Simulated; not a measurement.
Take BaHfO₃ in the cubic perovskite structure (space group Pm-3m, No. 221; a = 4.1575 Å) as the base. Axes: x, y, z lie along the cube axes.

Method: PBEsol/PAW, no spin-orbit coupling.

Strains are applied to the cell and any free atomic positions relax.

One change was made to it. Results:

| quantity | base | after |
|---|---|---|
| smallest direct gap | 3.67 eV | 3.50 eV |
| pressure (mean of the normal stresses, compression positive) | 0.00 GPa | 0.04 GPa |

### Question
Which of these changes matches the shifts?
A) tensor shear ε_xy = +1.00 %
B) tensor shear ε_xy = +1.33 %
C) tensor shear ε_xy = +0.67 %

### Answer
B, tensor shear ε_xy = +1.33 %. For comparison, the smallest direct gap in the other runs: tensor shear ε_xy = +0.67 % gives 3.58 eV; tensor shear ε_xy = +1.00 % gives 3.54 eV.

With Hf present, leaving out spin-orbit coupling can change the band edges. No phonon test of stability was made.
